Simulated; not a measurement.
A computed series for Ca: pressure series

Base system: Ca in the fcc (Cu type) structure (space group Fm-3m, No. 225; a = 5.527 Å).

Cell and atoms are relaxed at each pressure.

Calculations: PBE (plane waves to 420 eV, PAW, spin-orbit coupling left out).

```csv
P (GPa),V (Å³/atom)
-1.99,48.891
-1.00,44.978
0.30,41.488
0.70,40.619
1.51,39.062
3.00,36.706
5.00,34.216
7.50,31.841
10.00,30.004
```

Fit a third-order Birch–Murnaghan equation of state.

Least squares on P(V) = (3B₀/2)[(V₀/V)^(7/3) − (V₀/V)^(5/3)]·[1 + (3/4)(B₀′ − 4)((V₀/V)^(2/3) − 1)] gives V₀ = 42.19 Å³/atom, B₀ = 17 GPa and B₀′ = 3.3.

Load acts through the strain it causes; cell and atoms are relaxed under it. Stability against distortions was not tested. No other phases were tried under pressure.

The program is an electronic-structure code.
